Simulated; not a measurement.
Levels about the gap of amorphous Hf₁₇O₃₆La (54 atoms in a cell of 709 Å³, 8.79 g/cm³; zone centre alone, so wide bands show as single levels with stretches between that a denser mesh fills), at the geometry that PBE relaxed, where it gives 2.5 GPa on a denser mesh. The participation number counts the atoms over which a state spreads; weights are charges in smoothed Voronoi cells. The levels come from a single point, so bond lengths are those of that geometry. Method of the levels: PBE, scalar-relativistic without spin-orbit coupling. Sampling: the zone centre alone; Fermi-Dirac width 0.02 eV; collinear spin, started from a total moment of 1 μB (at the end a net moment of 1.0 μB). The usual formal charges leave 1 holes over, so the level spacing at the Fermi energy parts defect or band states and needn't be the band gap. Here the level spacing at the Fermi energy parts two levels of like spin (both down). At PBE the levels at both edges of the gap are localised (band-tail or defect states), and the nearest spread-out levels lie 4.0 eV apart at the zone centre. The spacing of 0.33 eV at the Fermi energy parts the highest filled level from the empty hole level on O, and is a value of this cell at the zone centre.

Preparation: random packing, a CHGNet melt and quench, and a DFT relaxation. O atoms were pushed apart under 1.9 Å during the dynamics, to hinder bonds among them. The hot cell was widened where its pressure passed 15 GPa and brought back towards the set density. It is the lowest in DFT energy of 2 quenches. It is a model cell: composition and starting density were chosen by hand, and all elements were melted together. No dispersion term was used. Its density started from a set value of 8.79 and ended at 8.79 g/cm³. Cooling (nominally 380 K/ps over its main leg) ran many orders faster than in experiment, which tends to leave more defects and strain. A cell of this size samples the disorder only roughly. The volume was held where the preparation left it, at a PBE pressure of 2.5 GPa. Stress components on the final sampling reach 3.4 GPa.

| E - E(highest filled), eV | filling | spin | participation number | largest on | weight O | weight Hf | weight La |
|---|---|---|---|---|---|---|---|
| -0.35 | filled | dn | 22.2 | O, 3 neighbours | 0.95 | 0.05 | 0.00 |
| -0.33 | filled | up | 14.2 | O, 3 neighbours | 0.94 | 0.05 | 0.00 |
| -0.31 | filled | dn | 15.6 | O, 4 neighbours | 0.94 | 0.05 | 0.00 |
| -0.24 | filled | up | 7.3 | O, 3 neighbours | 0.94 | 0.05 | 0.00 |
| -0.23 | filled | dn | 7.6 | O, 3 neighbours | 0.94 | 0.06 | 0.00 |
| -0.01 | filled | up | 4.5 | O, 2 neighbours | 0.94 | 0.06 | 0.00 |
| 0.00 | filled | dn | 4.6 | O, 2 neighbours | 0.94 | 0.06 | 0.00 |
| 0.33 | empty | dn | 3.9 | O, 3 neighbours | 0.96 | 0.04 | 0.00 |
| 3.73 | empty | up | 16.5 | Hf, 7 neighbours | 0.40 | 0.59 | 0.00 |
| 3.73 | empty | dn | 16.6 | Hf, 7 neighbours | 0.40 | 0.59 | 0.00 |
| 3.94 | empty | up | 16.2 | Hf, 7 neighbours | 0.42 | 0.55 | 0.03 |
| 3.94 | empty | dn | 16.1 | Hf, 7 neighbours | 0.42 | 0.55 | 0.03 |
| 4.04 | empty | up | 28.3 | Hf, 7 neighbours | 0.48 | 0.51 | 0.02 |
| 4.04 | empty | dn | 28.1 | Hf, 7 neighbours | 0.48 | 0.51 | 0.02 |

Most localised among these is the empty level at +0.33 eV, on a O atom, which has 3 neighbours (Hf 2.14 Å, Hf 2.20 Å, Hf 2.33 Å).
